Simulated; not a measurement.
# Element substitutions in ZrSe2

The parent structure is ZrSe₂ in the CdI2 type structure (space group P-3m1, No. 164; a = 3.735 Å, c = 6.032 Å; layered, stacked along the Cartesian z axis).

Each row replaces one element on all its sites; cell and atoms are relaxed.

Computed with an electronic-structure code, PBE-D3(BJ), PAW, cutoff 420 eV, no SOC.

Candidates:
(a) Se → Pt
(b) Se → Ge
(c) Se → O
(d) Se → As

For the base:

The volume per atom comes out as 24.29 Å³.

Task: Order them by volume per atom, lowest first.

Result: (c) Se → O (14.14 Å³), (d) Se → As (18.91 Å³), (a) Se → Pt (19.03 Å³), (b) Se → Ge (19.78 Å³)

Stability against distortions was not tested. As relaxed here, ZrPt2, ZrGe2, ZrO2 and ZrAs2 are hypothetical phases, not in the database extracts checked. All final runs are without spin polarisation.
